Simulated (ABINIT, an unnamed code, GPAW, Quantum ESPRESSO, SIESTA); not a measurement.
## One structure in several programs: NbN (Fm-3m, 2 atoms in the cell)

Self-consistent single point, at a second geometry (lattice scaled by 0.98). First geometry:

```
CELL_PARAMETERS angstrom
      0.00000     2.21444     2.21444
      2.21444     0.00000     2.21444
      2.21444     2.21444     0.00000
ATOMIC_POSITIONS crystal
  Nb 0.50000 0.50000 0.50000
  N  0.00000 0.00000 0.00000
```

Shared settings, as the unnamed code writes them: kpoints.mp_grid.grid = 13 13 13; scf.occupations.method = gaussian; scf.occupations.width = 0.05 eV. Potentials and cutoffs stand in the table.

| code | model | ΔF from the first geometry (meV/atom) | pressure (GPa) | cutoff |
|---|---|---|---|---|
| Quantum ESPRESSO | PBE, SSSP 1.1.2 efficiency (PBE) pseudopotentials | 34.5 | 19.12 | 50 Ry |
| unnamed code | PBE, PAW files | 32.6 | 18.87 | default |
| ABINIT | PBE, norm-conserving pseudopotentials (PseudoDojo nc-sr-05 PBE standard) | 34.0 | 19.52 | 84 Ry |
| GPAW | PBE, GPAW PAW datasets PBE (gpaw-data 1.0.1) | 23.6 | – | 950 eV |
| SIESTA | GGA PBE, numerical atomic orbitals TZP, PseudoDojo PBE standard norm-conserving potentials (rewritten from UPF to PSML) | 42.4 | 22.37 | grid 350 Ry |

For Quantum ESPRESSO (by 0.5 GPa) the energy change implies a higher mean pressure, against the two pressures, than for the other programs: a sign of finite-basis (Pulay) stress.

A dash marks a value that a program does not give, or that is left out as unsure.

On the unnamed code's run: spin polarisation is off.

The spread over the programs that give each value: ΔF from the first geometry within 18.8 meV/atom; pressure within 3.50 GPa.

SIESTA uses small atom-centred bases, whose incompleteness enters pressures, forces and empty levels differently from a plane-wave cutoff. The unnamed code's pressure is given at a fixed set of plane waves, as the other plane-wave codes print theirs; with its correction for the finite basis it is 19.12 GPa (the shift of 0.25 GPa shows how far the cutoff is from converged). The pressure of GPAW is left out: its cutoff lies under the one at which its stress was checked. In the pressure, SIESTA (by 3.25) lies more than 1 GPa from the median of the plane-wave programs.

The starting cell comes from a database of computed structures (which also holds hypothetical and non-ambient phases and stackings), without a prior relaxation at this level. Its lattice was rescaled by a random factor within 2.5 % of one. For this run, on top of that: lattice scaled by 0.98.

Left out of this page: Elk and FLEUR (not drawn, or without a comparable value).

Keys are those of the unnamed code.
